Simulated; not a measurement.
```yaml
crystal:
  lattice:
    - [3.19521, 0.00000, 0.00000]
    - [-1.59760, 2.76713, 0.00000]
    - [0.00000, 0.00000, 36.41432]
  atoms:
    - { symbol: Mg, position: [0.00000, 0.00000, 0.00030] }
    - { symbol: Mg, position: [0.33333, 0.66667, 0.07154] }
    - { symbol: Mg, position: [0.00000, 0.00000, 0.14286] }
    - { symbol: Mg, position: [0.33333, 0.66667, 0.21417] }
    - { symbol: Mg, position: [0.00000, 0.00000, 0.28541] }
    - { symbol: Mg, position: [0.33333, 0.66667, 0.35695] }
    - { symbol: Mg, position: [0.66667, 0.33333, 0.42877] }
    - { symbol: Mg, position: [0.00000, 0.00000, 0.50030] }
    - { symbol: Mg, position: [0.66667, 0.33333, 0.57154] }
    - { symbol: Mg, position: [0.00000, 0.00000, 0.64286] }
    - { symbol: Mg, position: [0.66667, 0.33333, 0.71417] }
    - { symbol: Mg, position: [0.00000, 0.00000, 0.78541] }
    - { symbol: Mg, position: [0.66667, 0.33333, 0.85695] }
    - { symbol: Mg, position: [0.33333, 0.66667, 0.92877] }
```

Calculation: PBE (plane waves to 420 eV, PAW). Scalar-relativistic, without spin–orbit coupling. Its k-point mesh 27×27×3, Fermi–Dirac width 0.1 eV.

This stack holds a planar fault. Which, and at what energy?

2 × I2 fault in 2H of Mg, layers hhhhhcchhhhhcc; about 30 mJ/m² each.
